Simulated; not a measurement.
## monolayer 1H MoS2: the defect Al on the Mo site

All values below come from PBE, PAW (plane waves to 420 eV). Cell and caveats: 48-site cell; 3×3×1 Γ-centred k-points; start: the Mo site, with a total moment of 1 μB, the only one tried, so another spin state may lie lower; not converged in cell size. The moment below is a net one: spins of opposite sign partly cancel (absolute magnetization 2.8 μB).

Neighbours after relaxation, in Å: of the Al atom: S 2.42, S 2.42, S 2.43, S 2.43, S 2.43, S 2.43.

| charge | moment (μB) | largest move off a lattice site (Å) |
|---|---|---|
| 0 | 1.0 | 0.07 |

All states together cost about 120 core-minutes (a rough figure).
